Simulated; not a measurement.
System: BAsO4 (I-4, No. 82, 6 atoms in the cell; start mp-3277). Method: G0W0@PBEsol (plane waves, hard PAW, contour deformation, complete-basis limit).

Run with largest k mesh 8×8×8 (not extrapolated in the mesh).

Cell (relaxed with PBEsol):

```
CELL_PARAMETERS angstrom
     -2.25574     2.25574     3.39923
      2.25574    -2.25574     3.39923
      2.25574     2.25574    -3.39923
ATOMIC_POSITIONS crystal
  B  0.25000 0.75000 0.50000
  As 0.00000 0.00000 0.00000
  O  0.14370 0.02629 0.43563
  O  0.97371 0.40935 0.11741
  O  0.59065 0.70807 0.56437
  O  0.29193 0.85630 0.88259
```

Task: What does this level give for the band gap?

Result: 
* **band gap**: 7.59 eV (indirect)

Note: the gap holds a correction of +0.19 eV to the complete basis.

Spin–orbit coupling is not included.

A start named mp-… is a Materials Project structure, which need not be a measured phase.
